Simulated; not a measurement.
Start of a relaxation of bcc Mo (1 1 1) on zinc-blende InAs (1 1 1) (film strained to the substrate, started from cuts of the bulks and a machine-learned relaxation), prepared with a machine-learned potential:

```xyz
18
Lattice="4.3739 0.0000 0.0222 2.1870 3.7879 0.0556 1.5728 0.9587 23.9116" Properties=species:S:1:pos:R:3 pbc="T T T"
As     5.0178     0.6848     0.1450
As     2.1326     2.9054     3.9115
As     2.2148     0.3358     7.5107
As     4.3961     1.6050    11.1555
In     4.3093     1.6668     2.9865
In     2.2182     2.8697     6.6408
In     4.4012     4.1472    10.2620
In     4.4557     0.4737    13.7422
Mo     2.2471     1.7390    15.7195
Mo     4.4374     2.9995    15.1594
Mo     4.4269     2.9928    17.7687
Mo     6.6166     4.2627    16.8322
Mo     6.6080     4.2365    19.6977
Mo     2.2359     1.7193    18.6718
Mo     2.2273     1.6862    21.4702
Mo     4.4168     2.9622    20.6309
Mo     4.4048     2.9200    23.3920
Mo     6.5930     4.1918    22.7056
```

Calculation: PBE (plane waves to 420 eV, PAW). Spin–orbit coupling is left out; the runs are not spin-polarised. Its k-point mesh 8×8×1, Fermi–Dirac width 0.05 eV.

Held fixed: cell quantities a, b, gamma; free forces relaxed under 0.04 eV/Å.

**Question.** What does it relax into, and how much energy is released?

**Answer.** The energy falls by 0.829 eV, and the end is very nearly trigonal (space group P1 only at a tight tolerance, from small leftover displacements).

```xyz
18
Lattice="4.3719 0.0040 -0.1341 2.1873 3.7873 0.0810 0.7211 1.6187 23.3929" Properties=species:S:1:pos:R:3 pbc="T T T"
As     5.6053     0.5472     0.2204
As     1.3416     2.9569     3.6392
As     1.4550     0.2956     7.1060
As     3.7502     1.4161    10.6522
In     3.4975     1.7341     2.5685
In     1.4283     2.8544     6.3021
In     3.7241     3.9756     9.8591
In     3.8227     1.3064    13.3049
Mo     1.6991     2.4874    15.4408
Mo     3.8699     3.7717    14.9083
Mo     3.9460     3.6736    17.4034
Mo     6.1041     4.9745    16.4546
Mo     6.1909     4.8616    19.3011
Mo     1.7887     2.3725    18.3700
Mo     1.8727     2.2648    21.1115
Mo     4.0329     3.5625    20.2358
Mo     4.1152     3.4571    22.9138
Mo     6.2786     4.7507    22.1402
```
